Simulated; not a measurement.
# The (0001) surface of wurtzite ZnO, Zn-terminated, Cl on every top atom (bottom of the slab: 2 H on 4 bottom sites)

Computed with PBE (plane waves to 420 eV, PAW).

Set-up: 46 atoms, 14.5 Å thick at the start with caps and adatoms; mesh 4x4x1; 0.025 eV smearing; dipole correction on; 8 atoms held, the rest relaxed; start symmetry kept, larger cells not searched; no spin (no spin-polarised run to compare, though such a face may carry moments), no spin-orbit, no U. The slab shows no gap on its mesh. It is one candidate, not shown to be the stable structure of the face.

```yaml
work_function_of_the_top_face: 7.48 eV
energy_released_by_relaxation: 0.69 eV
cost: very roughly 28 core-minutes
```
